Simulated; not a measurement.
Take BN in the h-BN type structure (space group P6_3/mmc, No. 194; layered, stacked along the Cartesian z axis) as the base.

```
BN
1.0
    2.49975     0.00000     0.00000
   -1.24987     2.16485     0.00000
    0.00000     0.00000     6.52535
B N
2 2
Cartesian
  0.00000   1.44323   1.63134
  1.24987   0.72162   4.89401
  0.00000   1.44323   4.89401
  1.24987   0.72162   1.63134
```

Cartesian axes are those of the cell as printed.

Level of theory: r2SCAN+rVV10 (PAW, spin-orbit coupling left out), earlier PAW set.

Base values:

Band gap: 4.74 eV
Gap character: indirect, k = (0.267, 1/3, 0) in the run's primitive reciprocal basis → M

The change: biaxial strain +2.40 %, plane normal [001], relaxed out of plane (Cartesian); in-plane vectors clamped, the third vector and the atoms free.

Q: How does this affect the in-plane stress, out-of-plane strain, band gap and gap character?

A: The mean in-plane stress (compression positive) is -24.2 GPa; the out-of-plane strain is -0.20 %; the band gap drops by 0.13 eV (4.74 eV → 4.61 eV); the gap character does not change: it stays indirect, k = (0.267, 1/3, 0) → M in the reciprocal basis of the cell as printed.

Stability against distortions was not tested.
